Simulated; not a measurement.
Take VN in the rock salt structure (space group Fm-3m, No. 225; a = 4.116 Å; ferromagnetic; relaxed with 0.1 eV smearing) as the base. Axes: x, y, z lie along the cube axes.

Level of theory: r2SCAN, spin-orbit coupling left out.

Strains are applied to the cell and any free atomic positions relax; under biaxial strain the out-of-plane vector relaxes too.

One change was made to it. Results:

```csv
quantity,base,after
magnetic state,ferromagnetic,ferromagnetic
energy relative to the base (free energy F),0 meV/atom,+0.9 meV/atom
```

**Question.** What was done to the base?
A. uniaxial strain ε_xx = +3.99 %
B. biaxial strain +2.27 %, plane normal [111], relaxed out of plane
C. tensor shear ε_xy = +0.93 %

**Answer.** C, tensor shear ε_xy = +0.93 %. For comparison, the energy relative to the base in the other runs: biaxial strain +2.27 %, plane normal [111], relaxed out of plane gives +8.0 meV/atom; uniaxial strain ε_xx = +3.99 % gives +15 meV/atom.

Other magnetic orders, which the real material may have, were not ruled out. No phonon test of stability was made. Seeded moments were not kept for the base.
